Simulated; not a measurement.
## KMgF3: response to strain

The parent structure is KMgF$_{3}$ in the cubic perovskite structure (space group Pm-3m, No. 221; a = 3.9913 Å).

Strains are applied to the cell and any free atomic positions relax.

Computed with PBEsol, scalar-relativistic without spin-orbit coupling.

Notes on the quantities. energy relative to the base: free energy F.

| isotropic strain (%) | energy relative to the base (meV/atom) |
|---|---|
| -3 | 25.9 |
| -2.4 | 16.3 |
| -1.8 | 9.0 |
| -1.2 | ? |
| -0.6 | 1.0 |
| 0 | 0.0 |

Q: Fit ΔE = Aε² + Bε³ (ε in %) to the rows shown and predict the withheld row.

A: Least squares on the printed values gives A = 2.64 and B = -0.081 meV/atom (largest residual 0.0 meV/atom); this predicts 3.9 meV/atom, and the run gives 3.9 meV/atom, in agreement.

Stability against distortions was not tested.
